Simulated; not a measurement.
Li2O under a change: uniaxial strain ε_zz = +0.74 %

The parent structure is Li2O in the anti-fluorite structure (space group Fm-3m, No. 225; a = 4.6261 Å). Axes: x, y, z lie along the cube axes.

The change: the cell is stretched by 0.74 % along z with no lateral relaxation; the atoms relax in the strained cell.

Computed with PBE (PAW, spin-orbit coupling left out). Settings: 12×12×12 k-points, 0.05 eV Fermi–Dirac smearing.

| quantity | base | changed | shift |
|---|---|---|---|
| volume per atom | 8.25 Å³ | 8.31 Å³ | +0.06 Å³ |
| space group | Fm-3m (No. 225) | I4/mmm (No. 139) | – |
| shortest interatomic distance | 3.785 bohr | 3.795 bohr | +0.0094 bohr |
| energy relative to the base (free energy F) | 0 meV/atom | +0.3 meV/atom | +0.3 meV/atom |
| pressure (mean of the normal stresses, compression positive) | 0.00 GPa | -0.58 GPa | -0.58 GPa |
| band gap | 4.98 eV | 4.95 eV | -0.03 eV |
| gap character | – | indirect, Γ → X | – |
| smallest direct gap | 5.23 eV | 5.17 eV | -0.06 eV |
| electron mass | 0.85 mₑ along k, 0.44 mₑ across (at X) | 0.85 mₑ along k, 0.44 mₑ across (at X) | – |
| valence-band top at Γ (three highest levels, from the VBM) | 0.00, 0.00, 0.00 eV | 0.00, 0.00, -0.02 eV | – |
| valley order (the lowest conduction-band minima on the path, energy above the VBM, named in the base's zone) | X along ⟨100⟩ 4.98 eV; Γ 5.23 eV | X along [100] 4.95 eV; X along [001] 4.98 eV; Γ 5.17 eV | – |
| stress (xx, yy, zz, yz, xz, xy; compression positive) | – | (-0.13, -0.13, -1.48, 0.00, 0.00, 0.00) GPa | – |

Effective masses come from finite differences of ±0.01 Å⁻¹. Along k means along the line from Γ to the band edge. No phonon test of stability was made. Labels are those of the standard path for the cell's own space group.
